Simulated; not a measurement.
Consider interstitial H in beta Si3N4, charge state -1. The step: a concerted move, in which H travels most; the atom moves 1.63 Å along (-0.03, 0.08, -0.50) of the unit cell; the moving atom starts with neighbours Si at 1.55 Å and ends with Si at 1.55 Å. DFT values are from the program (plane-wave PAW, 420 eV unless said) in a cell of 224 host sites, spin-restricted, static, with no finite-size correction. The charge state is imposed; whether it is stable for some Fermi level was not computed. Sites that were not tried may lie lower. For the PBE band: the program found a first-order saddle point.

```tsv
Level	Forward barrier (eV)	Cost of the band or of the saddle's single point
PBE, the Γ point alone, band relaxed	0.66	about 6 core-hours (a rough figure)
PBE, a 2×2×2 k-point mesh shifted by half a step along c, same geometries	0.65	about 40 core-minutes (a rough figure)
r2SCAN at 500 eV, the Γ point alone, same geometries	0.77	around 12 core-minutes (rough)
HSE06, Γ point alone, same geometries	[?]	around 100 core-minutes (rough)
```

What belongs in the gaps?


- HSE06, Γ point alone, same geometries, Forward barrier (eV): 0.75

The program is a code for electronic structure.
